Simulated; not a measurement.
Fe on the Si site in 4H silicon carbide: one set of geometries, relaxed with PBE, evaluated (PAW, plane waves to 420 eV, 500 eV under r2SCAN) with PBE, r2SCAN.

Details: 96-site cell; 2×2×2 shifted k-points; start: the Si(h) site; charged states image-corrected; no Hubbard U; r2SCAN run only in the spin state that is lowest in PBE at each charge (total moments: 1 μB at +1, none when neutral, 5 μB at −1), so another spin state may lie lower under r2SCAN; energies good to tenths of an eV at best; flagged in the runs: a host whose relaxation on this sampling wasn't shown to rest, host ions not shown at rest, a doubtful potential alignment under r2SCAN.

```json
[
 {"quantity": "host gap (eV)", "PBE": "2.23", "r2SCAN": "?"},
 {"quantity": "ε(+1/0) above the VBM (eV)", "PBE": "0.36", "r2SCAN": "?"},
 {"quantity": "ε(0/−1) above the VBM (eV)", "PBE": "1.48", "r2SCAN": "?"},
 {"quantity": "largest moment on one atom at charge +1 (μB)", "PBE": "0.85", "r2SCAN": "?"},
 {"quantity": "neutral formation energy against bcc Fe, ferromagnetic, silicon (eV)", "PBE": "3.37", "r2SCAN": "?"},
 {"quantity": "largest moment on one atom at charge −1 (μB)", "PBE": "3.10", "r2SCAN": "?"}
]
```

Q: Given the lower rungs, what does r2SCAN give?

A: 
- host gap (eV), r2SCAN: 2.59
- ε(+1/0) above the VBM (eV), r2SCAN: 0.45
- ε(0/−1) above the VBM (eV), r2SCAN: 0.85
- largest moment on one atom at charge +1 (μB), r2SCAN: 1.06
- neutral formation energy against bcc Fe, ferromagnetic, silicon (eV), r2SCAN: 3.81
- largest moment on one atom at charge −1 (μB), r2SCAN: 3.33

The program is an electronic-structure code.
